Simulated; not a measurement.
zinc blende CdSe, (001) cell, strained to CdS +1.0% (CdSe held in this type, which need not be the stable form; held in plane at the lattice of CdS strained by +1 %): strain -3.40 and -3.40 % in plane, +4.55 % along the normal after relaxing.

```xyz
4
Lattice="4.2321 0.0000 0.0000 0.0000 4.2321 0.0000 0.0000 0.0000 6.4780" Properties=species:S:1:pos:R:3 pbc="T T T"
Cd     0.0000     0.0000     0.0000
Se     2.1161     0.0000     1.6195
Cd     2.1161     2.1161     3.2390
Se     0.0000     2.1161     4.8585
```

Methods: PBE (plane waves to 420 eV, PAW); r2SCAN (plane waves to 500 eV, PAW); PBE with spin-orbit coupling (plane waves to 420 eV, PAW); HSE06 (plane waves to 420 eV, PAW); HSE06 with spin-orbit coupling (plane waves to 420 eV, PAW). Geometries and values that name no level are of the first. Values not marked SOC have no spin–orbit coupling; PBE gaps are too small against experiment. Its k-point mesh 7×7×5, Fermi–Dirac width 0.01 eV. HSE06 ran on meshes of its own (5×5×3, 4×4×3); its edges and gaps are taken over the mesh and over extra points off it, mostly where PBE has its edges.

All levels ran on one geometry.

| level | mesh | gap (eV) | valence edge over the mean potential (eV) | conduction edge (eV) |
|---|---|---|---|---|
| PBE | 7×7×5 | 0.44 | 0.61 | 1.04 |
| r2SCAN | 7×7×5 | 0.92 | 0.31 | 1.23 |
| HSE06 | 5×5×3 | (withheld) | (withheld) | (withheld) |
| PBE+SOC | 7×7×5 | 0.32 | 0.73 | 1.05 |
| HSE06+SOC | 4×4×3 | (withheld) | (withheld) | (withheld) |

Question: Some entries are withheld; supply them.

Answer: 
- HSE06, gap (eV): 1.36
- HSE06, valence edge over the mean potential (eV): 0.04
- HSE06, conduction edge (eV): 1.40
- HSE06+SOC, gap (eV): 1.23
- HSE06+SOC, valence edge over the mean potential (eV): 0.17
- HSE06+SOC, conduction edge (eV): 1.40
